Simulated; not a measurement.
rock salt CaS, (001) cell, strained to CdS (held in plane at the lattice of CdS): strain -3.79 and -3.79 % in plane, +1.57 % along the normal after relaxing.

```
CELL_PARAMETERS angstrom
      3.88570     0.00000     0.00000
      0.00000     3.88570     0.00000
      0.00000     0.00000     5.80151
ATOMIC_POSITIONS crystal
  Ca 0.00000 0.00000 0.00000
  S  0.50000 0.50000 0.00000
  Ca 0.50000 0.50000 0.50000
  S  0.00000 0.00000 0.50000
```

Levels used, each named beside its values: PBE (plane waves to 420 eV, PAW); PBE with spin-orbit coupling (plane waves to 420 eV, PAW); HSE06 (plane waves to 420 eV, PAW). Geometries and values that name no level are of the first. Values not marked SOC have no spin–orbit coupling; PBE gaps are too small against experiment. Its k-point mesh 8×8×5, Fermi–Dirac width 0.01 eV. HSE06 ran on meshes of its own (5×5×4); its edges and gaps are taken over the mesh and over extra points off it, mostly where PBE has its edges.

All levels ran on one geometry.

| level | mesh | gap (eV) | valence edge over the mean potential (eV) | conduction edge (eV) |
|---|---|---|---|---|
| PBE | 8×8×5 | 2.21 | 3.13 | 5.34 |
| HSE06 | 5×5×4 | 3.26 | 2.49 | 5.75 |
| PBE+SOC | 8×8×5 | 2.18 | 3.17 | 5.34 |
